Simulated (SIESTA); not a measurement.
## Convergence study of the SCF threshold for C (R-3m, 2 atoms in the cell)

```yaml
crystal:
  lattice:
    - [0.00000, 1.79242, 1.79242]
    - [1.79242, 0.00000, 1.79242]
    - [1.79242, 1.79242, 0.00000]
  atoms:
    - { symbol: C, position: [0.00805, 0.00805, 0.00805] }
    - { symbol: C, position: [0.25000, 0.25000, 0.25000] }
```

Method of the run: GGA PBE, numerical atomic orbitals DZP, PseudoDojo PBE standard norm-conserving potentials (rewritten from UPF to PSML) (SIESTA 5.4.2).

Base settings: XC.functional = GGA; XC.authors = PBE; potentials = PseudoDojo PBE standard; PAO.BasisSize = DZP; PAO.EnergyShift = 0.01 Ry; MeshCutoff = 350 Ry; kgrid.MonkhorstPack = 5 5 5; OccupationFunction = FD; ElectronicTemperature = 116.05 K; MaxSCFIterations = 150.

In this ladder: SCF.DM.Tolerance = default; SCF.DM.Converge = false; SCF.H.Converge = false; SCF.FreeE.Converge = true.

The mesh stays at the base's, so the ladder's end is converged at best in this setting alone.

Only quantities that move along the ladder and can be compared are tabulated.

The starting cell has typed, rounded lattice constants, without a prior relaxation at this level. Its lattice was rescaled by up to half a per cent. One atom was moved a little off its site on purpose. Values carry the incompleteness of an atom-centred basis. In the base run, with a pressure of about 4 GPa the cell is away from its equilibrium volume at this level. In the base run, forces exceed 1 eV/Å.

```tsv
SCF.FreeE.Tolerance	free energy less the last step's (meV/atom)	pressure (GPa)	largest difference of a force vector from the last step's (eV/Å)
1.0E-01 eV	12.60	7.34	0.013
1.0E-02 eV	0.00	3.55	0.000
1.0E-03 eV	0.00	3.55	0.000
1.0E-04 eV	0.00	3.55	0.000
1.0E-05 eV	0.00	3.55	0.000
1.0E-06 eV	0.00	3.55	0.000
1.0E-07 eV	0.00	3.55	0.000
1.0E-08 eV	0.00	3.55	0.000
1.0E-10 eV	0.00	3.55	0.000
1.0E-12 eV	0.00	3.55	0.000
```

Coarsest SCF.FreeE.Tolerance that holds the free energy within 5 meV/atom of the last step, with all finer ones: 1.0E-02 eV; the step before is off by 13 meV/atom.

Coarsest SCF.FreeE.Tolerance that holds the forces within 0.01 eV/Å of the last step, with all finer ones: 1.0E-02 eV; the step before is off by 0.013 eV/Å.

Coarsest SCF.FreeE.Tolerance that holds the pressure within 1 GPa of the last step, with all finer ones: 1.0E-02 eV; the step before is off by 3.8 GPa.
